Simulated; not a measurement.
The reference is Ge$_{2}$Sb$_{2}$Te$_{5}$ in the Kooi stacking (space group P-3m1, No. 164; a = 4.2236 Å, c = 16.8718 Å). Axes: x lies along a and z along c of the hexagonal cell.

Level of theory: DFT with PBEsol, PAW potentials and a 420 eV plane-wave cutoff, no spin-orbit coupling, earlier PAW set.

Before the change:

```
Quantity                              Result
---------------------  ---------------------
Valence-band top at Γ  0.00, -0.85, -1.13 eV
Gap character             nearly direct at Γ
```

It is then changed as follows: compressive biaxial strain of 0.89 % in the plane normal to [001], as in epitaxy on a mismatched substrate; the out-of-plane cell vector and the atoms relax.

### Question
Estimate the effect on the valence-band top at Γ and gap character.

### Answer
The valence-band top at Γ (three highest levels, from the VBM) changes from 0.00, -0.85, -1.13 eV to 0.00, -0.88, -1.13 eV; the gap character changes from nearly direct at Γ (the conduction-band minimum lies just off Γ, only a few meV below the level at Γ) to indirect, Γ → M.

Spin-orbit coupling, missing from the scalar runs, can matter with Sb and Te. No phonon test of stability was made.
